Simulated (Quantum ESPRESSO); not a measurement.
The steps of a band-structure calculation for a (101) slab of SnO2 (cut from a parent of space group no. 136; 18 atoms in the cell) with Quantum ESPRESSO.

Level of theory: PBE, GBRV 1.5 ultrasoft (PBE) pseudopotentials (plane waves; Quantum ESPRESSO 7.5).

Step 1 (scf):

```fortran
&control
  calculation = 'scf',
  prefix = 'scf',
  outdir = './work',
  pseudo_dir = './',
  tprnfor = .true.,
  tstress = .true.,
/
&system
  ibrav = 0,
  nat = 18,
  ntyp = 2,
  ecutwfc = 40,
  ecutrho = 200,
  occupations = 'smearing',
  smearing = 'cold',
  degauss = 0.0036749,
  nbnd = 84,
/
&electrons
  conv_thr = 1.0d-10,
  mixing_beta = 0.2,
/
ATOMIC_SPECIES
Sn   118.7100  sn_pbe_v1.4.uspp.F.UPF
O     15.9990  o_pbe_v1.2.uspp.F.UPF
CELL_PARAMETERS angstrom
   4.6933480000     0.0000000000     0.0000000000
   0.0000000000     5.6576720000     0.0000000000
   0.0000000000     0.0000000000    18.9498000000
ATOMIC_POSITIONS crystal
Sn    0.5000000000    0.5914360000    0.3595870000
Sn    0.0000000000    0.0914360000    0.3595870000
Sn    0.5000000000    0.9032750000    0.5000000000
Sn    0.0000000000    0.4032750000    0.5000000000
Sn    0.5000000000    0.2151140000    0.6404130000
Sn    0.0000000000    0.7151140000    0.6404130000
O     0.8059700000    0.8019925000    0.3166260000
O     0.1940300000    0.3808795000    0.4025480000
O     0.6940300000    0.3019925000    0.3166260000
O     0.3059700000    0.8808795000    0.4025480000
O     0.8059700000    0.1138315000    0.4570390000
O     0.1940300000    0.6927185000    0.5429610000
O     0.6940300000    0.6138315000    0.4570390000
O     0.3059700000    0.1927185000    0.5429610000
O     0.8059700000    0.4256705000    0.5974520000
O     0.1940300000    0.0045575000    0.6833740000
O     0.6940300000    0.9256705000    0.5974520000
O     0.3059700000    0.5045575000    0.6833740000
K_POINTS automatic
4 3 1  0 0 0
```

Step 2 (bands):

```fortran
&control
  calculation = 'bands',
  prefix = 'scf',
  outdir = './work',
  pseudo_dir = './',
  verbosity = 'high',
/
&system
  ibrav = 0,
  nat = 18,
  ntyp = 2,
  ecutwfc = 40,
  ecutrho = 200,
  occupations = 'smearing',
  smearing = 'cold',
  degauss = 0.0036749,
  nbnd = 93,
/
&electrons
  conv_thr = 1.0d-10,
  startingwfc = 'random',
  diago_thr_init = 1.0d-6,
  diagonalization = 'cg',
/
ATOMIC_SPECIES
Sn   118.7100  sn_pbe_v1.4.uspp.F.UPF
O     15.9990  o_pbe_v1.2.uspp.F.UPF
CELL_PARAMETERS angstrom
   4.6933480000     0.0000000000     0.0000000000
   0.0000000000     5.6576720000     0.0000000000
   0.0000000000     0.0000000000    18.9498000000
ATOMIC_POSITIONS crystal
Sn    0.5000000000    0.5914360000    0.3595870000
Sn    0.0000000000    0.0914360000    0.3595870000
Sn    0.5000000000    0.9032750000    0.5000000000
Sn    0.0000000000    0.4032750000    0.5000000000
Sn    0.5000000000    0.2151140000    0.6404130000
Sn    0.0000000000    0.7151140000    0.6404130000
O     0.8059700000    0.8019925000    0.3166260000
O     0.1940300000    0.3808795000    0.4025480000
O     0.6940300000    0.3019925000    0.3166260000
O     0.3059700000    0.8808795000    0.4025480000
O     0.8059700000    0.1138315000    0.4570390000
O     0.1940300000    0.6927185000    0.5429610000
O     0.6940300000    0.6138315000    0.4570390000
O     0.3059700000    0.1927185000    0.5429610000
O     0.8059700000    0.4256705000    0.5974520000
O     0.1940300000    0.0045575000    0.6833740000
O     0.6940300000    0.9256705000    0.5974520000
O     0.3059700000    0.5045575000    0.6833740000
K_POINTS crystal_b
6
  0.00000000   0.00000000   0.00000000   7  ! G
  0.50000000   0.00000000   0.00000000   6  ! X
  0.50000000   0.50000000   0.00000000   7  ! S
  0.00000000   0.50000000   0.00000000   6  ! Y
  0.00000000   0.00000000   0.00000000   9  ! G
  0.50000000   0.50000000   0.00000000   1  ! S
```

Step 3 (bands.x):

```fortran
&bands
  prefix = 'scf',
  outdir = './work',
  filband = 'bands.dat',
  lsym = .false.,
/
```

Output of bands (abridged):

```
     Atomic positions and unit cell read from directory:
     ./work/scf.save/

     Message from routine setup:
     using ibrav=0 with symmetry is DISCOURAGED, use correct ibrav instead
     G-vector sticks info
     --------------------
     sticks:   dense  smooth     PW     G-vecs:    dense   smooth      PW
     Sum        1507    1197    341               162099   116037   17893

     bravais-lattice index     =            0
   [... lines left out ...]
     unit-cell volume          =    3395.6409 (a.u.)^3
   [... lines left out ...]
    -3.1088  -2.9184  -2.4019  -2.1443  -2.0480  -1.9107  -1.5944  -1.2658
    -1.1920  -1.1381  -1.1244  -1.0203  -0.8632  -0.7775  -0.5109  -0.4949
    -0.4744  -0.4172  -0.0778  -0.0321   0.4336   0.4406   0.8545   1.4579
     4.3778   4.4184   4.5336   6.4271   6.5146   6.5670   6.8120   6.8129
     7.4656   7.7578   7.7894   8.0114   8.1608

          k = 0.0714 0.0000 0.0000 ( 14449 PWs)   bands (ev):

   -21.1759 -21.1240 -21.1002 -20.9215 -20.7477 -20.4857 -20.4329 -20.3566
   -20.3548 -20.3060 -20.2468 -20.2175 -20.2073 -20.1872 -20.1481 -20.1467
   -20.1338 -20.1206 -20.1128 -20.0998 -20.0811 -20.0534 -20.0517 -20.0377
   -20.0146 -19.9891 -19.9606 -19.9437 -19.9219 -19.9156 -18.9231 -18.3033
   -17.2580 -16.9502 -16.8978 -16.7434 -16.0821 -15.8723 -15.8309 -15.4165
   -14.5187 -14.4853  -8.1444  -7.5808  -7.1287  -6.4457  -5.2902  -5.1123
    -4.9016  -4.4094  -4.2050  -4.0972  -3.9651  -3.8534  -3.6838  -3.4862
    -3.0889  -2.9396  -2.4289  -2.1074  -2.0796  -1.8688  -1.5968  -1.3432
    -1.2351  -1.1244  -1.0761  -0.9652  -0.8655  -0.7766  -0.5522  -0.5350
    -0.4760  -0.3635  -0.0708  -0.0358   0.4314   0.4345   0.9406   1.5144
     4.2190   4.4957   4.5578   6.2630   6.5818   6.6218   6.8243   6.8271
     7.3196   7.7541   7.9343   8.0891   8.2030

   [... 34 blocks of this kind left out ...]
```

Output of bands.x (abridged):

```
     Reading xml data from directory:

     ./work/scf.save/

     G-vector sticks info
     --------------------
     sticks:   dense  smooth     PW     G-vecs:    dense   smooth      PW
     Sum        1507    1197    341               162099   116037   17893

     negative rho (up, down):  7.699E-04 0.000E+00
     Reading collected, re-writing distributed wavefunctions
     high-symmetry point:  0.0000 0.0000 0.0000   x coordinate   0.0000
     high-symmetry point:  0.5000 0.0000 0.0000   x coordinate   0.5000
     high-symmetry point:  0.5000 0.4148 0.0000   x coordinate   0.9148
     high-symmetry point:  0.0000 0.4148 0.0000   x coordinate   1.4148
     high-symmetry point:  0.0000 0.0000 0.0000   x coordinate   1.8296
     high-symmetry point:  0.5000 0.4148 0.0000   x coordinate   2.4792

     Plottable bands (eV) written to file bands.dat.gnu
     Bands written to file bands.dat

   JOB DONE.
```

The gap along the path is 0.41 eV.

The starting cell comes from a database of computed structures (which also holds hypothetical and non-ambient phases and stackings), without a prior relaxation at this level. The slab is cut from that crystal, and its faces are unrelaxed. Its lattice was rescaled in the plane by a random factor within 2.5 % of one. Spin polarisation is off, though cut faces can carry moments; a gap of a slab can lie between surface states.
